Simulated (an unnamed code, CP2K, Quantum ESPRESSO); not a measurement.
LaCuSeO (P4/nmm, 8 atoms in the cell) computed with different codes at matched settings

Self-consistent single point.

```xyz
8
Lattice="4.0695 0.0000 0.0000 0.0000 4.0695 0.0000 0.0000 0.0000 8.8245" Properties=species:S:1:pos:R:3 pbc="T T T"
La     0.0000     2.0348     7.5889
La     2.0348     0.0000     1.2356
Cu     2.0348     2.0348     4.4123
Cu     0.0000     0.0000     4.4123
Se     0.0000     2.0348     2.9191
Se     2.0348     0.0000     5.9055
O      2.0348     2.0348     0.0000
O      0.0000     0.0000     0.0000
```

Shared settings, as the unnamed code writes them: kpoints.mp_grid.grid = 5 5 3; scf.occupations.method = fixed. Potentials and cutoffs stand in the table.

```tsv
code	model	pressure (GPa)	largest force (eV/Å)	gap on the mesh (eV)	cutoff
CP2K	LDA (Pade form), GPW, DZVP-MOLOPT-SR-GTH basis, GTH-PADE potentials (GTH_POTENTIALS)	-5.49	0.229	1.368	grid 600 Ry
Quantum ESPRESSO	LDA (PZ), GBRV 1.5 ultrasoft (LDA) pseudopotentials	-7.04	0.353	1.380	50 Ry
unnamed code	LDA (PW92), PAW files made with PBE	-7.32	0.380	1.397	default
```

Size of the force on each atom (eV/Å): Sizes of forces hide their directions.

```json
[
 {"code": "CP2K", "La1": "0.170", "La2": "0.170", "Cu3": "0.000", "Cu4": "0.000", "Se5": "0.229", "Se6": "0.229", "O7": "0.000", "O8": "0.000"},
 {"code": "Quantum ESPRESSO", "La1": "0.313", "La2": "0.313", "Cu3": "0.000", "Cu4": "0.000", "Se5": "0.353", "Se6": "0.353", "O7": "0.000", "O8": "0.000"},
 {"code": "unnamed code", "La1": "0.371", "La2": "0.371", "Cu3": "0.000", "Cu4": "0.000", "Se5": "0.380", "Se6": "0.380", "O7": "0.000", "O8": "0.000"}
]
```

Gaps are read on the mesh.

CP2K uses small atom-centred bases, whose incompleteness enters pressures, forces and empty levels differently from a plane-wave cutoff. The unnamed code's pressure is given at a fixed set of plane waves, as the other plane-wave codes print theirs; with its correction for the finite basis it is -7.07 GPa. The same LDA comes in different parametrisations, which differ slightly. In the pressure, CP2K lies more than 1 GPa from the median of the plane-wave programs. In the force vectors, CP2K lies more than 0.08 eV/Å from the median of the plane-wave programs.

The starting cell comes from a database of computed structures (which also holds hypothetical and non-ambient phases and stackings), without a prior relaxation at this level.

Keys are those of the unnamed code.
